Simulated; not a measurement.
Surface energy of the (320) surface of fcc Pb in its 1x1 cell, outermost plane spacing 0.70 Å in the ideal cut, worked from total energies, which count from the potentials' own zero.

Level of theory: PBE (plane waves to 420 eV, PAW).

Set-up: 16 atoms, 10.5 Å thick at the start (thin: gaps and levels are the slab's own); mesh 8x4x1; 0.1 eV smearing; dipole correction on; all atoms relaxed; held to the part of the start's symmetry that mesh and held atoms allow; no spin, no spin-orbit, no U.

```tsv
quantity	value
slab, Pb16	-190500.6791 eV
bulk cell, Pb, on the slab's in-plane mesh	-11906.4140 eV
area of one face	45.769 Å²
```

Q: What surface energy follows, as the mean over the slab's two faces?

A: the slab holds N = 16 bulk cells, so E(slab) − N·E(bulk) = 1.945 eV. Divided by 2A = 91.54 Å² this is about 21 meV/Å², and with 1 eV/Å² = 16.02 J/m², γ = 0.34 J/m².
